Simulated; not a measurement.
Fault energy of cubic C on sliding a {111} glide plane along <112>

Cell of 6 layers at fixed height, atoms free along the normal alone. Materials are held in the type named, stable or not.

Computed with PBE (plane waves to 420 eV, PAW). No spin–orbit coupling; PBE gaps are too small against experiment.

```
slide (a/6<112>)  γ (mJ/m²)
----------------  ---------
0.2                    2586
0.4                    5077
0.5                    5372
0.6                     [?]
0.8                    2793
1.25                   6391
```

Task: What belongs in the gaps?

Result: 
- 0.6, γ (mJ/m²): 5138
